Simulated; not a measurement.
We look at the formation energy of Be4H (P-3m1) from the elements. Reaction: 4 Be (hcp) + 1/2 H2 (gas) → Be4H (P-3m1). Negative: the products are lower in energy. The value is per atom of the solid.

Be4H (P-3m1), 5 atoms in the cell; this is a structure built by hand that this text hasn't matched to a measured one, k-point mesh 24×24×6 on the run's own vectors.
```xyz
5
Lattice="2.1837 0.0000 0.0000 -1.0918 1.8911 0.0000 0.0000 0.0000 8.3741" Properties=species:S:1:pos:R:3 pbc="T T T"
Be     0.0000     1.2608     5.6494
Be     1.0918     0.6304     7.4793
Be     0.0000     1.2608     0.8948
Be     1.0918     0.6304     2.7247
H      0.0000     0.0000     4.1870
```

Be (hcp, P6₃/mmc), 2 atoms in the cell, k-point mesh 30×30×16 on the run's own vectors. Conventional cell: a = 2.2155 Å, b = 2.2155 Å, c = 3.4960 Å, α = 90.00°, β = 90.00°, γ = 120.00°.

An isolated H2 molecule (singlet) in a box of 11 × 11 × 13 Å.

All numbers come from an electronic-structure code, plane waves with PAW, its PAW set soft_1, cutoff 420 eV, 500 eV for r2SCAN. The structures are at rest with PBE+D3(BJ); other levels are single points on them. Neutral cells; Fermi-Dirac smearing of at most 0.10 eV in the solids, energies taken to zero width. The lattices are those relaxed with PBE+D3(BJ), so at other levels the solids can be strained, which can widen or hide differences between levels. A dispersion term (D3(BJ), or D4 for r2SCAN) was computed beside these levels and is taken off wherever the name lacks it. Space groups of crystals are read within 0.01 Å. Static lattices, no vibrational contributions. No structure search was made; lower ones may exist.

Problem. What is the computed value (PBE)?

Solution. 0.26 eV/atom, for 4 Be (hcp) + 1/2 H2 (gas) → Be4H (P-3m1).

Problem. What do the other levels give, and how wide is the spread?

Solution. 
```csv
Functional,value (eV/atom),less PBE
r2SCAN+D4,0.26,0.00
```

The levels shown span only 0.00 eV/atom, too little to tell them apart.
